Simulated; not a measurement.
# ZnCu2SnS4, response to strain

Base system: ZnCu$_{2}$SnS$_{4}$ (space group I-4, No. 82).

```xyz
8
Lattice="-2.7070 2.7070 5.4108 2.7070 -2.7070 5.4108 2.7070 2.7070 -5.4108" Properties=species:S:1:pos:R:3 pbc="T T T"
Cu     0.0000     0.0000     0.0000
Cu     0.0000     2.7070     2.7054
Zn     2.7070     0.0000     2.7054
Sn     0.0000     0.0000     5.4108
S      1.3959     1.4311     4.0135
S      1.3112     1.2759    -1.3973
S      1.4311    -1.3959     6.8081
S      1.2759     4.1029     1.3973
```

Cartesian axes are those of the cell as printed.

Strains are applied to the cell and any free atomic positions relax; under biaxial strain the out-of-plane vector relaxes too.

Level of theory: r2SCAN, PAW, cutoff 500 eV, without spin-orbit coupling.

Notes on the quantities. pressure: mean of the normal stresses, compression positive.

```csv
change,pressure,out-of-plane strain,band gap
base,0.00 GPa,–,0.47 eV
"biaxial strain −1.12 %, plane normal [001], relaxed out of plane",0.66 GPa,+1.38 %,?
"biaxial strain +0.88 %, plane normal [001], relaxed out of plane",-0.50 GPa,-1.09 %,0.43 eV
"biaxial strain +1.23 %, plane normal [001], relaxed out of plane",?,-1.52 %,0.42 eV
"biaxial strain +4.26 %, plane normal [001], relaxed out of plane",-2.17 GPa,-5.38 %,0.30 eV
uniaxial strain ε_zz = +5.63 %,-3.78 GPa,–,0.32 eV
```

### Question
Fill in the withheld entries from the trend.

### Answer

- biaxial strain −1.12 %, plane normal [001], relaxed out of plane, band gap: 0.53 eV
- biaxial strain +1.23 %, plane normal [001], relaxed out of plane, pressure: -0.69 GPa

Whether these cells are dynamically stable was not tested. All final runs are without spin polarisation.
